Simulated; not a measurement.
For TiSi (Cmmm, No. 65; start mp-22558), PBEsol (PAW) gives:

bulk modulus: 139 GPa
cohesive energy: 6.01 eV/atom (against free atoms held at 4 μB for Ti and 2 μB for Si, at both levels; the real Ti atom's ground state is a triplet, 2 μB)

Question: What does r²SCAN (plane waves, PAW) give for the same quantities?

Answer: 
- bulk modulus: 131 GPa (falls by 5.8 %)
- cohesive energy: 5.20 eV/atom (shrinks by 0.81 eV/atom)

Changes are worked out from the printed values.

Unless a cell is named, each level is at its own relaxed cell (PBEsol 14.12, r²SCAN 14.38 Å³/atom).

Caveats: the bulk modulus is −V dP/dV from two relaxed cells at ±2 % in volume (PBEsol, r²SCAN); the relaxation could not lower the start's symmetry, so the cell can be a saddle point above a distorted one (PBEsol, r²SCAN). The program's density-functional and Hartree–Fock values are scalar-relativistic unless marked +SOC, with PAW data made under PBE.

A start named mp-… is a Materials Project structure, which can be a computed phase never made. This Cmmm cell is not the known FeB-type (Pnma) phase of TiSi.
